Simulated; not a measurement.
## L1₂ (Cu3Au-type) Pd3Fe

Calculation: LDA (plane waves, PAW).

Settings: plane-wave cutoff 520 eV, 14×14×14 k mesh, Fermi–Dirac smearing 0.05 eV, spin-polarised with parallel moments, scalar-relativistic PAW data made under PBE.

Cell: measured lattice: a = b = c = 3.849 Å, α = β = γ = 90.00°.

```
Item                                              Result
-----------------------------------------------  -------
band gap                                            none
magnetic moment (largest site, within a sphere)  3.23 μB
```

Note: cell and atoms aren't relaxed at this level (pressure -9.4 GPa).

Moments are spin moments.

Spin–orbit coupling is not included.

Static lattice: no zero-point or thermal effects.

Computing time: roughly 60 core-seconds.
